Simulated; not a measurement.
**Pressure series in ZnCu2SnS4**

Take ZnCu₂SnS₄ (space group I-4, No. 82; a = 5.3737 Å, c = 10.7548 Å) as the base.

Cell and atoms are relaxed at each pressure.

Computed with Kohn–Sham DFT with the PBEsol functional, run with PAW and 420 eV plane waves, no spin-orbit coupling.

```
P (GPa)  V (Å³/atom)
-------  -----------
0.90          19.198
2.10          18.935
4.50          18.464
9.00          17.729
15.00         16.951
22.49         16.182
```

A third-order Birch–Murnaghan fit to these points gives V₀ = 19.41 Å³/atom, B₀ = 80 GPa and B₀′ = 4.7. At pressure 22.5 GPa the volume is 83.4 % of V₀.

Load acts through the strain it causes; cell and atoms are relaxed under it. No phonon test of stability was made. No other phases were tried under pressure. The final runs are not spin-polarised.
